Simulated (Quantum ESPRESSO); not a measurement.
Troubleshooting Quantum ESPRESSO: a failed run on a (110) slab of Pb (cut from a parent of space group no. 225; 8 atoms in the cell). The aim is a self-consistent single point with DFT, revPBE, plane waves, GBRV 1.5 ultrasoft (PBE) pseudopotentials.

Cell that was meant: a = 4.9461 Å, b = 6.9948 Å, c = 15.2922 Å, α = 90.00°, β = 90.00°, γ = 90.00°.

Part of the input:

```fortran
    mixing_mode = 'local-TF',
/
ATOMIC_SPECIES
Pb   207.2000  pb_pbe_v1.uspp.F
CELL_PARAMETERS bohr
   9.3467762747     0.0000000000     0.0000000000
   0.0000000000    13.2183394445     0.0000000000
```

Log, with long lists cut:

```
 %%%%%%%%%%%%%%%%%%%%%%%%%%%%%%%%%%%%%%%%%%%%%%%%%%%%%%%%%%%%%%%%%%%%%%%%%%%%%%
     Error in routine readpp (1):
     file ./pb_pbe_v1.uspp.F not found
 %%%%%%%%%%%%%%%%%%%%%%%%%%%%%%%%%%%%%%%%%%%%%%%%%%%%%%%%%%%%%%%%%%%%%%%%%%%%%%

     stopping ...
```

Task: Read the log: what does the program object to, and what is the fix?

Result: The fault is a potential or basis that cannot be found. The input names a file or set that is not where the program looks, or that does not exist under that name. To fix it, correct the name or place the file. The program stopped before any SCF iteration.

An input that runs soundly differs in these lines (not the only fix; some lines may just follow from the change or write a value another way):
```diff
-Pb   207.2000  pb_pbe_v1.uspp.F
+Pb   207.2000  pb_pbe_v1.uspp.F.UPF
```

With that input, the run converged in 18 iterations: free energy E − TS -17872.4617 eV; Fermi level (on the code's own zero) 3.47 eV; pressure averaged over the cell with its vacuum -0.22 GPa; largest force (vector length) 0.550 eV/Å (DFT, revPBE, plane waves, GBRV 1.5 ultrasoft (PBE) pseudopotentials).

On the sound input: the starting cell comes from a database of computed structures (which also holds hypothetical and non-ambient phases and stackings), without a prior relaxation at this level. The slab is cut from that crystal, and its faces are unrelaxed. Its lattice was rescaled in the plane by a random factor within 2.5 % of one.
